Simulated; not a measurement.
## BaSnO3, pressure series

Consider BaSnO$_{3}$ in the cubic perovskite structure (space group Pm-3m, No. 221; a = 4.131 Å).

Cell and atoms are relaxed at each pressure.

Level of theory: r2SCAN (PAW, no spin-orbit coupling).

```csv
P (GPa),V (Å³/atom)
-2.00,14.287
-1.00,14.193
0.30,14.075
0.70,14.040
1.50,13.972
2.99,13.849
4.99,13.694
7.50,13.511
10.00,13.342
```

Question: Fit a third-order Birch–Murnaghan equation of state.

Answer: Least squares on P(V) = (3B₀/2)[(V₀/V)^(7/3) − (V₀/V)^(5/3)]·[1 + (3/4)(B₀′ − 4)((V₀/V)^(2/3) − 1)] gives V₀ = 14.10 Å³/atom, B₀ = 158 GPa and B₀′ = 4.8.

Between the base and pressure 10 GPa the gap moves from 1.56 eV to 2.31 eV, a mean slope of 75 meV/GPa.

Load acts through the strain it causes; cell and atoms are relaxed under it. No phonon test of stability was made. No other phases were tried under pressure.
